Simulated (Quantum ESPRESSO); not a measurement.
# How a calculation on KMgF₃ (Pm-3m, 5 atoms in the cell) responds to its settings

```
KMgF3
1.0
    3.96534     0.00000     0.00000
    0.00000     3.96534     0.00000
    0.00000     0.00000     3.96534
K Mg F
1 1 3
Cartesian
  1.98267   1.98267   1.98267
  0.00000   0.00000   0.00000
  0.00000   1.98267   0.00000
  1.98267   0.00000   0.00000
  0.00000   0.00000   1.98267
```

Base run A: PBEsol, PseudoDojo standard norm-conserving (PBESOL) pseudopotentials run with Quantum ESPRESSO, self-consistent single point.

Its settings: ecutwfc = 85 Ry; occupations = fixed; potentials = {K: K.upf, Mg: Mg.upf, F: F.upf}; K_POINTS = automatic 4 4 4 0 0 0; nbnd = 24; conv_thr = 1e-08 Ry; mixing_beta = 0.7.

The starting cell comes from a database of computed structures (which also holds hypothetical and non-ambient phases and stackings), without a prior relaxation at this level. Its lattice was rescaled by a random factor within 2.5 % of one.

Runs:
- B: input_dft: default → rpbe; potentials: PseudoDojo standard norm-conserving (PBE) [RPBE]
- C: input_dft: default → revpbe; potentials: PseudoDojo standard norm-conserving (PBE) [revPBE]
- D: input_dft: default → blyp; potentials: PseudoDojo standard norm-conserving (PBE) [BLYP]
- E: input_dft: default → wc; potentials: PseudoDojo standard norm-conserving (PBE) [Wu-Cohen GGA]
- F: input_dft: default → pw91; potentials: PseudoDojo standard norm-conserving (PBE) [PW91]
- G: input_dft: default → vdw-df2; potentials: PseudoDojo standard norm-conserving (PBE) [vdW-DF2]
- H: input_dft: default → vdw-df-cx; potentials: PseudoDojo standard norm-conserving (PBE) [vdW-DF-cx]
- I: input_dft: default → rvv10; potentials: PseudoDojo standard norm-conserving (PBE) [rVV10]

```
run  pressure (GPa)  gap on the mesh (eV)
---  --------------  --------------------
A              1.33                 7.282
B              9.12                 7.817
C              8.23                 7.748
D              6.49                 7.559
E              1.73                 7.293
F              4.61                 7.489
G              5.58                 7.512
H              2.86                 7.568
I              2.61                 7.231
```

Run E against A: The pressure goes from 1.33 to 1.73 GPa and the gap on the mesh goes from 7.282 to 7.293 eV.

Run H against A: The pressure goes from 1.33 to 2.86 GPa and the gap on the mesh goes from 7.282 to 7.568 eV.
